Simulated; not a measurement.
Electronic density of states of amorphous carbon (C64), density 2.40 g/cm³, on a 2×2×2 Γ-centred mesh with a Gaussian width of 0.1 eV; energies count from the Fermi level. Cell and mesh are small, so fine structure isn't converged. Method: PBE-D3(BJ), scalar-relativistic without spin-orbit coupling (plane waves to 420 eV, PAW). Sampling: a 2×2×2 Γ-centred mesh; Fermi-Dirac width 0.05 eV; no spin polarisation. The levels at the Fermi energy are partly filled. A closed spacing in one fast-quenched cell at PBE doesn't show the material to be a metal.

Preparation: random packing, a CHGNet melt and quench, and a DFT relaxation. The hot cell started wider than the set density and was brought back towards it in steps. It is the lowest in DFT energy of 2 quenches. It is a model cell: composition and starting density were chosen by hand, and all elements were melted together. The geometry includes D3(BJ) dispersion. A short ab initio anneal came between quench and relaxation. Its density started from a set value of 2.69 and ended at 2.40 g/cm³. The simulated quench (nominally 410 K/ps over its main leg) is rapid and tends to freeze in more defects than a deposited or slowly cooled glass has. A cell of this size samples the disorder only roughly. The volume was free in the relaxation, at fixed shape. Stress components on the final sampling reach 5.8 GPa. On a 2×2×2 Γ-centred mesh force components of up to 0.49 eV/Å stay, since the relaxation ran on one k-point at (1/4, 1/4, 1/4). Cycles of charging lowered its energy after that relaxation.

```tsv
E - EF (eV)	states/(eV atom)
-12.00	0.19
-11.90	0.16
-11.80	0.15
-11.70	0.18
-11.60	0.15
-11.50	0.16
-11.40	0.23
-11.30	0.22
-11.20	0.16
-11.10	0.15
-11.00	0.12
-10.90	0.15
-10.80	0.21
-10.70	0.21
-10.60	0.19
-10.50	0.16
-10.40	0.17
-10.30	0.21
-10.20	0.19
-10.10	0.17
-10.00	0.21
-9.90	0.21
-9.80	0.22
-9.70	0.20
-9.60	0.22
-9.50	0.24
-9.40	0.20
-9.30	0.17
-9.20	0.18
-9.10	0.22
-9.00	0.28
-8.90	0.26
-8.80	0.19
-8.70	0.24
-8.60	0.29
-8.50	0.23
-8.40	0.23
-8.30	0.22
-8.20	0.24
-8.10	0.26
-8.00	0.29
-7.90	0.27
-7.80	0.22
-7.70	0.26
-7.60	0.30
-7.50	0.32
-7.40	0.33
-7.30	0.34
-7.20	0.36
-7.10	0.35
-7.00	0.32
-6.90	0.32
-6.80	0.33
-6.70	0.37
-6.60	0.40
-6.50	0.37
-6.40	0.36
-6.30	0.33
-6.20	0.32
-6.10	0.35
-6.00	0.39
-5.90	0.34
-5.80	0.30
-5.70	0.34
-5.60	0.38
-5.50	0.40
-5.40	0.37
-5.30	0.37
-5.20	0.37
-5.10	0.32
-5.00	0.28
-4.90	0.30
-4.80	0.33
-4.70	0.31
-4.60	0.31
-4.50	0.34
-4.40	0.40
-4.30	0.41
-4.20	0.36
-4.10	0.32
-4.00	0.27
-3.90	0.25
-3.80	0.29
-3.70	0.23
-3.60	0.19
-3.50	0.21
-3.40	0.18
-3.30	0.18
-3.20	0.19
-3.10	0.17
-3.00	0.15
-2.90	0.15
-2.80	0.16
-2.70	0.19
-2.60	0.22
-2.50	0.24
-2.40	0.25
-2.30	0.24
-2.20	0.18
-2.10	0.15
-2.00	0.15
-1.90	0.17
-1.80	0.17
-1.70	0.16
-1.60	0.13
-1.50	0.09
-1.40	0.13
-1.30	0.21
-1.20	0.19
-1.10	0.15
-1.00	0.15
-0.90	0.14
-0.80	0.11
-0.70	0.11
-0.60	0.11
-0.50	0.06
-0.40	0.07
-0.30	0.10
-0.20	0.10
-0.10	0.06
0.00	0.07
0.10	0.12
0.20	0.11
0.30	0.10
0.40	0.13
0.50	0.10
0.60	0.12
0.70	0.13
0.80	0.12
0.90	0.16
1.00	0.11
1.10	0.09
1.20	0.12
1.30	0.12
1.40	0.12
1.50	0.12
1.60	0.08
1.70	0.09
1.80	0.15
1.90	0.17
2.00	0.11
2.10	0.12
2.20	0.20
2.30	0.21
2.40	0.16
2.50	0.14
2.60	0.13
2.70	0.12
2.80	0.14
2.90	0.14
3.00	0.12
3.10	0.15
3.20	0.15
3.30	0.13
3.40	0.09
3.50	0.12
3.60	0.14
3.70	0.12
3.80	0.14
3.90	0.16
4.00	0.16
4.10	0.18
4.20	0.21
4.30	0.16
4.40	0.14
4.50	0.15
4.60	0.13
4.70	0.20
4.80	0.21
4.90	0.12
5.00	0.13
```
